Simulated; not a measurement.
Adsorption energy and surface dipole of O2 on the (0001) surface of alpha quartz (every outer O closed by H; a constructed slab, bottom: O), one in a cell of 22 Å², started at the site 'top H #2', worked from the runs' numbers; total energies count from the potentials' own zero.

Host crystal: alpha quartz, with a band gap (PBE, scalar-relativistic without spin-orbit coupling).

Level of theory: PBE with D3(BJ) dispersion (plane waves to 420 eV, PAW).

Slab: 23 atoms, 9.4 Å thick at the start with caps and adatoms under the adsorbate (thin: gaps and levels are the slab's own); k 5x5x1, smearing 0.01 eV, dipole-corrected; 10 atoms held, the rest relaxed; no symmetry held; spin-polarised from one start with parallel moments (other orders not tried), ending with about 2.0 μB a cell; orders that need a larger cell were not tried, no spin-orbit, no U. At the end no host atom lies within bonding distance. In D3-corrected PBE it is, or lies within 0.03 eV of, the lowest of the starts that converged.

| quantity | value |
|---|---|
| slab with the adsorbate | -11201.290 eV |
| clean slab, same cell and mesh | -10071.235 eV |
| reference, O2(g) | -1129.944 eV |
| area of the cell | 21.83 Å² |
| change of the step from the bottom to the top vacuum level | -0.127 eV |

Question: What is the adsorption energy against this reference?

Answer: E(slab + adsorbate) − E(slab) − E(reference) = -0.11 eV, so in this state the adsorbate is more stable than in the reference, at a coverage of 4.58 a nm².

Question: What dipole does adsorption add to the slab along the outward normal (Helmholtz relation, ε₀ = 0.005526 e/(V·Å))?

Answer: p = −ε₀·A·ΔV = 0.015 e·Å = 0.07 D; its positive end points to the vacuum, which lowers the vacuum level.
